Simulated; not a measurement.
Sc: response to strain

Take Sc in the hcp (Mg type) structure (space group P6_3/mmc, No. 194; relaxed with 0.1 eV smearing) as the base.

```yaml
crystal:
  lattice:
    - [3.31794, 0.00000, 0.00000]
    - [-1.65897, 2.87342, 0.00000]
    - [0.00000, 0.00000, 5.18600]
  atoms:
    - { symbol: Sc, position: [0.66667, 0.33333, 0.75000] }
    - { symbol: Sc, position: [0.33333, 0.66667, 0.25000] }
```

Cartesian axes are those of the cell as printed.

Strains are applied to the cell and any free atomic positions relax.

Computed with DFT with PBE, PAW potentials and a 420 eV plane-wave cutoff, scalar-relativistic without spin-orbit coupling.

Candidates:
(a) uniaxial strain ε_xx = +2.50 %
(b) uniaxial strain ε_xx = −1.00 %
(c) uniaxial strain ε_xx = −2.00 %

Notes on the quantities. energy relative to the base: free energy F.

**Question.** Order them by energy relative to the base, lowest first.

**Answer.** (b) uniaxial strain ε_xx = −1.00 % (+0.8 meV/atom), (c) uniaxial strain ε_xx = −2.00 % (+3.2 meV/atom), (a) uniaxial strain ε_xx = +2.50 % (+4.5 meV/atom)

Whether these cells are dynamically stable was not tested. The final runs are not spin-polarised.
